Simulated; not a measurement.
Wurtzite ZnTe (metastable phase) was calculated with r²SCAN (plane waves, PAW).

Settings: plane-wave cutoff 560 eV, 12×12×6 k mesh (along the axes of the cell as run), Fermi–Dirac smearing 0.01 eV, scalar-relativistic PAW data made under PBE.

Shape and atoms are relaxed at each volume.

Pressure at four volumes; x = ln(V/28.584 Å³). One pressure is withheld.

```
V (Å³/atom)        x  P (GPa)
-----------  -------  -------
27.440       -0.0408        ?
28.012       -0.0202     1.05
28.584        0.0000     0.00
29.727        0.0392    -1.77
```

Q: Pass a parabola P(x) through the three rows shown, estimate the bulk modulus and its pressure derivative near zero pressure, and predict the withheld pressure.

A: Slopes between the rows: (0.00 − (1.05))/(0.0000 − (-0.0202)) = -51.98 and (-1.77 − (0.00))/(0.0392 − (0.0000)) = -45.15 GPa. Their difference over the span 0.0594 is c = 6.83/0.0594 = 115.0 GPa, so P(x) = 1.05 + (-51.98)(x − (-0.0202)) + 115.0 (x − (-0.0202))(x − (0.0000)). At the middle row B = −dP/dx = −[-51.98 + 115.0 × 0.0202] = 49.7 GPa, and B′ = dB/dP = 2c/B = 4.6. At x = -0.0408 the parabola gives 2.22 GPa; the run gives 2.21 GPa. The Birch–Murnaghan fit to the energies at all volumes has B0 = 49.4 GPa and B′ = 4.5.

Spin–orbit coupling is not included.
